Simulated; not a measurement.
**A computed series for MgB2: element substitutions**

The reference is MgB2 (space group P6/mmm, No. 191; a = 3.0743 Å, c = 3.5275 Å).

Each row replaces one element on all its sites; cell and atoms are relaxed.

Computed with Kohn–Sham DFT with the PBE functional, run with PAW and 420 eV plane waves, no spin-orbit coupling.

Candidates:
(a) Mg → Ca
(b) B → Be
(c) Mg → Na

For the base:

| Property | Result |
|---|---|
| Shortest interatomic distance | 1.775 Å |

### Question
Order them by shortest interatomic distance, highest first.

### Answer
(b) B → Be (2.278 Å), (a) Mg → Ca (1.859 Å), (c) Mg → Na (1.752 Å)

No phonon test of stability was made. As relaxed here, MgBe2 and NaB2 are hypothetical phases, not in the database extracts checked. For CaB2 in this form, whether it has been made was not checked. All final runs are without spin polarisation. An odd electron count without spin: NaB2. MgBe2 and NaB2 kept the parent's space group and atomic sites on relaxing, but their c/a ratios changed markedly.
